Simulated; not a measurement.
## LiH (model structure, started from the CsCl type, Pm-3m, No. 221, 2 atoms in the cell)

Calculation: r²SCAN (PAW).

Settings: plane-wave cutoff 560 eV, 14×14×14 k mesh, Fermi–Dirac smearing 0.01 eV, scalar-relativistic PAW data made under PBE.

Cell (relaxed at this level):

LiH has the cubic space group Pm-3m (No. 221), the CsCl type structure, Pearson symbol cP2. Cell: a = b = c = 2.501 Å, α = β = γ = 90.00°. Li on 1a sits at the centre of a cube of H atoms, and H on 1b at the centre of a cube of Li atoms.

```
Quantity                              Result
---------------  ---------------------------
band gap         1.12 eV (on the SCF k mesh)
direct gap at Γ                     22.13 eV
bulk modulus                        35.6 GPa
```

Note: the bulk modulus is −V dP/dV from two relaxed cells at ±2 % in volume; the relaxation could raise the start's symmetry but not lower it, so the cell can be a saddle point.

The computed numbers hold no vibrational or temperature effects.

A model structure was made by putting elements into a prototype or built by hand; it is no filed structure, need not be a known phase, and can be a saddle point held by its symmetry.

The program is an electronic-structure code.
